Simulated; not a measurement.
Functionals compared on SiH3 on the 1x1 (110) surface of bcc Mo, one in a 2x2 cell, started at the site 'hollow Mo-Mo-Mo', in the program (plane waves, PAW). The structure was relaxed with PBE; the other rows are single points on it, each with its references at the same level. Cutoff 420 eV (500 eV for r2SCAN).

Slab: 20 atoms, 6.5 Å thick at the start under the adsorbate (thin: gaps and levels are the slab's own); k 6x6x1, smearing 0.1 eV, dipole-corrected; 8 atoms held, the rest relaxed; no symmetry held; no spin, no spin-orbit, no U, no dispersion correction. At the end it is bonded to 3 Mo. In PBE it is, or lies within 0.03 eV of, the lowest of the starts that converged. These notes are the PBE run's. Adsorption energies are against SiH4(g) − ½ H2(g). A negative adsorption energy means that the adsorbate is more stable on the surface than in its reference.

| functional | adsorption energy (eV) | work function of the top face (eV) | change of the work function (eV) | rough cost of the single point |
|---|---|---|---|---|
| PBE | -2.07 | 4.37 | -0.22 | – |
| RPBE | -1.69 | 4.29 | -0.15 | around 100 core-seconds (rough) |
| r2SCAN | [?] | [?] | [?] | around 4 core-minutes (rough) |

Task: What belongs in the gaps?

Result: 
- r2SCAN, adsorption energy (eV): -2.26
- r2SCAN, work function of the top face (eV): 4.41
- r2SCAN, change of the work function (eV): -0.22

The program is a first-principles code.
